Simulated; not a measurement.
# HgTe (P3₁21, No. 152, 6 atoms in the cell; start mp-358; a measured phase of this formula has another space group)

Level of theory: PBEsol (plane waves, PAW).

Numerical settings: plane-wave cutoff 520 eV, 12×12×4 k mesh (along the axes of the cell as run), Fermi–Dirac smearing 0.01 eV, scalar-relativistic PAW data made under PBE.

Cell (relaxed at this level):

```cif
data_Hg3Te3
_chemical_formula_sum 'Hg3 Te3'
_space_group_name_H-M_alt 'P3121'
_space_group_IT_number 152
_space_group_name_Hall 'P 31 2"'
_cell_length_a 4.51339
_cell_length_b 4.51339
_cell_length_c 10.15487
_cell_angle_alpha 90.000
_cell_angle_beta 90.000
_cell_angle_gamma 120.000
loop_
_atom_site_label
_atom_site_type_symbol
_atom_site_symmetry_multiplicity
_atom_site_Wyckoff_symbol
_atom_site_fract_x
_atom_site_fract_y
_atom_site_fract_z
_atom_site_occupancy
Hg1 Hg 3 a 0.35638 0.35638 0.00000 1
Te1 Te 3 b 0.45890 0.45890 0.50000 1
```

```
Item                                  Result
---------------  ---------------------------
band gap         0.34 eV (on the SCF k mesh)
bulk modulus B0                     30.5 GPa
```

Note: the relaxation could not lower the start's symmetry, so the cell can be a saddle point above a distorted one; the bulk modulus is −V dP/dV from two relaxed cells at ±2 % in volume.

Spin–orbit coupling is not included; with these elements it can move the gap by several tenths of an eV or more.

A start named mp-… is a Materials Project structure, which need not be a measured phase.
